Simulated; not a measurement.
**A computed series for BeTe: response to strain**

The reference is BeTe in the zinc blende structure (space group F-43m, No. 216; a = 5.664 Å). Axes: x, y, z lie along the cube axes.

Strains are applied to the cell and any free atomic positions relax; under biaxial strain the out-of-plane vector relaxes too.

The values are results of PBE (PAW; 420 eV plane waves; scalar-relativistic without spin-orbit coupling), not measurements.

Notes on the quantities. energy relative to the base: free energy F.

| biaxial strain, plane normal [111], relaxed out of plane (%) | energy relative to the base (meV/atom) |
|---|---|
| -2.5 | 12.9 |
| -2.08 | 8.8 |
| -1.67 | 5.7 |
| -1.25 | ? |
| -0.83 | 1.4 |
| -0.42 | 0.4 |
| 0 | 0.0 |

Problem. Fit ΔE = Aε² + Bε³ (ε in %) to the rows shown and predict the withheld row.

Solution. Least squares on the printed values gives A = 1.98 and B = -0.032 meV/atom (largest residual 0.1 meV/atom); this predicts 3.2 meV/atom, and the run gives 3.1 meV/atom, in agreement.

Stability against distortions was not tested.
